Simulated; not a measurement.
For RuP2 (Pnnm, No. 58, 6 atoms in the cell; start mp-1413), LDA (PAW) gives:

```
Property                Value
---------------  ------------
bulk modulus          213 GPa
cohesive energy  6.59 eV/atom
band gap              0.45 eV
```

Task: What does PBEsol (PAW) give for the same quantities?

Result: 
- bulk modulus: 205 GPa (shrinks by 3.8 %)
- cohesive energy: 5.90 eV/atom (shrinks by 0.69 eV/atom)
- band gap: 0.46 eV (hardly moves)

Changes are worked out from the printed values.

Unless a cell is named, each level is at its own relaxed cell (LDA 14.08, PBEsol 14.28 Å³/atom).

Levels without +SOC have no spin–orbit coupling; where heavier elements are present it shifts gaps, mostly down, and can invert bands. Density-functional gaps are differences of (generalised) Kohn–Sham levels.

Caveats: the bulk modulus is −V dP/dV from two relaxed cells at ±2 % in volume (LDA, PBEsol); the relaxation could not lower the start's symmetry, so the cell can be a saddle point above a distorted one (LDA, PBEsol); the free Ru atom behind the cohesive energy was started with a moment of 4 μB under LDA (as in the real atom's quintet ground state) but 2 μB under PBEsol, so the change in cohesive energy may partly reflect different atomic states. The program's density-functional and Hartree–Fock values are scalar-relativistic unless marked +SOC, with PAW data made under PBE.

A start named mp-… is a Materials Project structure, which need not be a measured phase.
